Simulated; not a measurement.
Gap of zinc blende MgSe, (001) cell, strained to BeTe (MgSe held in this type, which need not be the stable form; held in plane at the lattice of BeTe), on one geometry relaxed at PBE.

Levels used, each named beside its values: r2SCAN (plane waves to 500 eV, PAW); HSE06 (plane waves to 420 eV, PAW). Geometries and values that name no level are of the first. Scalar-relativistic, without spin–orbit coupling. Its k-point mesh 8×8×5, Fermi–Dirac width 0.01 eV. HSE06 ran on meshes of its own (5×5×3); its edges and gaps are taken over the mesh and over extra points off it, mostly where PBE has its edges.

| level | gap (eV) |
|---|---|
| r2SCAN | … |
| HSE06 | 3.47 |

**Question.** Complete the blanks.

**Answer.** 
- r2SCAN, gap (eV): 3.19
